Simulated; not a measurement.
Start from CaS in the rock salt structure (space group Fm-3m, No. 225; a = 5.633 Å). Axes: x, y, z lie along the cube axes.

Level of theory: DFT with PBEsol, PAW potentials and a 420 eV plane-wave cutoff, no spin-orbit coupling.

Now apply this change: uniaxial strain ε_zz = +1.00 %, all other strain components held at zero, atoms relaxed at fixed cell.

Task: Predict the stress tensor and what it implies for the stiffness.

Result: Stress of the strained cell less that of the base (GPa, compression positive):
```
  -0.23    0.00    0.00
   0.00   -0.23    0.00
   0.00    0.00   -1.30
```

Then −Δσ_ii/ε with ε = 0.0100 gives relaxed-ion elastic constants: C33 ≈ 130 GPa.

No phonon test of stability was made.
